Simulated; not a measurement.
Start of a relaxation of Pt-slab on WSe2 (a run towards one local minimum of the spacing) (WSe2 trigonal-prismatic (1H); layers strained to one cell):

```yaml
crystal:
  lattice:
    - [5.69061, 0.00000, 0.00000]
    - [-2.84531, 4.92822, 0.00000]
    - [0.00000, 0.00000, 31.06700]
  atoms:
    - { symbol: Se, position: [0.33333, 0.00000, 0.28970] }
    - { symbol: Se, position: [0.66667, 0.66667, 0.28970] }
    - { symbol: Se, position: [0.00000, 0.33333, 0.28970] }
    - { symbol: W, position: [0.33333, 0.33333, 0.34377] }
    - { symbol: W, position: [0.66667, 0.00000, 0.34377] }
    - { symbol: W, position: [0.00000, 0.66667, 0.34377] }
    - { symbol: Se, position: [0.33333, 0.00000, 0.39785] }
    - { symbol: Se, position: [0.66667, 0.66667, 0.39785] }
    - { symbol: Se, position: [0.00000, 0.33333, 0.39785] }
    - { symbol: Pt, position: [0.00000, 0.00000, 0.49120] }
    - { symbol: Pt, position: [0.00000, 0.50000, 0.49120] }
    - { symbol: Pt, position: [0.50000, 0.00000, 0.49120] }
    - { symbol: Pt, position: [0.50000, 0.50000, 0.49120] }
    - { symbol: Pt, position: [0.16667, 0.33333, 0.56423] }
    - { symbol: Pt, position: [0.16667, 0.83333, 0.56423] }
    - { symbol: Pt, position: [0.66667, 0.33333, 0.56423] }
    - { symbol: Pt, position: [0.66667, 0.83333, 0.56423] }
    - { symbol: Pt, position: [0.33333, 0.16667, 0.63727] }
    - { symbol: Pt, position: [0.33333, 0.66667, 0.63727] }
    - { symbol: Pt, position: [0.83333, 0.16667, 0.63727] }
    - { symbol: Pt, position: [0.83333, 0.66667, 0.63727] }
    - { symbol: Pt, position: [0.00000, 0.00000, 0.71030] }
    - { symbol: Pt, position: [0.00000, 0.50000, 0.71030] }
    - { symbol: Pt, position: [0.50000, 0.00000, 0.71030] }
    - { symbol: Pt, position: [0.50000, 0.50000, 0.71030] }
```

Method: PBE+D3(BJ) (plane waves to 420 eV, PAW). Scalar-relativistic, without spin–orbit coupling. Its k-point mesh 9×9×1, Fermi–Dirac width 0.05 eV. A dipole correction is on.

Held fixed: the whole cell; x and y of atoms 18, 19, 20, 21, 22, 23, 24, 25 are held; free forces relaxed under 0.012 eV/Å.

Task: What does it relax into, and how much energy is released?

Result: The energy falls by 0.481 eV, and the end has space group P3, which the start had and the run cannot lower; the largest move of an atom within the cell is 0.318 Å (Se7).

```yaml
crystal:
  lattice:
    - [5.69061, 0.00000, 0.00000]
    - [-2.84531, 4.92822, 0.00000]
    - [0.00000, 0.00000, 31.06700]
  atoms:
    - { symbol: Se, position: [0.33375, 0.99999, 0.29939] }
    - { symbol: Se, position: [0.66624, 0.66625, 0.29939] }
    - { symbol: Se, position: [0.00001, 0.33376, 0.29939] }
    - { symbol: W, position: [0.33308, 0.33310, 0.35359] }
    - { symbol: W, position: [0.66690, 0.99998, 0.35359] }
    - { symbol: W, position: [0.00002, 0.66692, 0.35359] }
    - { symbol: Se, position: [0.33547, 0.99996, 0.40809] }
    - { symbol: Se, position: [0.66449, 0.66453, 0.40809] }
    - { symbol: Se, position: [0.00004, 0.33551, 0.40809] }
    - { symbol: Pt, position: [0.00000, 0.00000, 0.48955] }
    - { symbol: Pt, position: [0.99994, 0.49025, 0.48735] }
    - { symbol: Pt, position: [0.49031, 0.00006, 0.48735] }
    - { symbol: Pt, position: [0.50975, 0.50969, 0.48735] }
    - { symbol: Pt, position: [0.17310, 0.33535, 0.56010] }
    - { symbol: Pt, position: [0.16225, 0.82690, 0.56010] }
    - { symbol: Pt, position: [0.66667, 0.33333, 0.56010] }
    - { symbol: Pt, position: [0.66465, 0.83775, 0.56010] }
    - { symbol: Pt, position: [0.33333, 0.16667, 0.63030] }
    - { symbol: Pt, position: [0.33333, 0.66667, 0.63033] }
    - { symbol: Pt, position: [0.83333, 0.16667, 0.63030] }
    - { symbol: Pt, position: [0.83333, 0.66667, 0.63030] }
    - { symbol: Pt, position: [0.00000, 0.00000, 0.70227] }
    - { symbol: Pt, position: [0.00000, 0.50000, 0.70241] }
    - { symbol: Pt, position: [0.50000, 0.00000, 0.70241] }
    - { symbol: Pt, position: [0.50000, 0.50000, 0.70241] }
```
